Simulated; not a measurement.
```xyz
28
Lattice="3.9682 0.0000 0.0000 0.0000 3.9682 0.0000 0.0000 0.0000 40.6906" Properties=species:S:1:pos:R:3 pbc="T T T"
Cd     0.0000     0.0000     0.0600
Se     1.9841     1.9841    -0.0813
Cd     1.9841     1.9841     2.8605
Se     0.0000     0.0000     2.8938
Cd     0.0000     0.0000     5.8424
Se     1.9841     1.9841     5.7886
Cd     1.9841     1.9841     8.7246
Se     0.0000     0.0000     8.7335
Cd     0.0000     0.0000    11.6550
Se     1.9841     1.9841    11.6447
Cd     1.9841     1.9841    14.5694
Se     0.0000     0.0000    14.5721
Cd     0.0000     0.0000    17.4897
Se     1.9841     1.9841    17.4897
Cd     1.9841     1.9841    20.4099
Se     0.0000     0.0000    20.4073
Cd     0.0000     0.0000    23.3244
Se     1.9841     1.9841    23.3347
Cd     1.9841     1.9841    26.2548
Se     0.0000     0.0000    26.2459
Cd     0.0000     0.0000    29.1370
Se     1.9841     1.9841    29.1908
Cd     1.9841     1.9841    32.1189
Se     0.0000     0.0000    32.0856
Cd     0.0000     0.0000    34.9194
Se     1.9841     1.9841    35.0607
Ag     1.9841     1.9841    37.8350
Cl     0.0000     0.0000    37.8350
```

Calculation: PBE (plane waves to 420 eV, PAW). Spin–orbit coupling is left out; PBE gaps are too small against experiment. Its k-point mesh 8×8×1, Fermi–Dirac width 0.01 eV.

Question: This cell holds two materials in layers. Name them, and give its gap.

Answer: A (001) superlattice of 13 layers of CdSe and 1 of AgCl (both in the rock salt type), in-plane lattice that of AgCl; the cell holds Cd13Se13Ag1Cl1 (CdSe held in this type, which need not be the stable form).
* **strain of bulk CdSe held on this lattice, in plane and along the normal**: -2.18 %, then +1.70 %
* **PBE gap of the superlattice over the mesh and listed points off it**: closed, bands overlapping by 0.6 eV, a closing that PBE's small gaps can cause
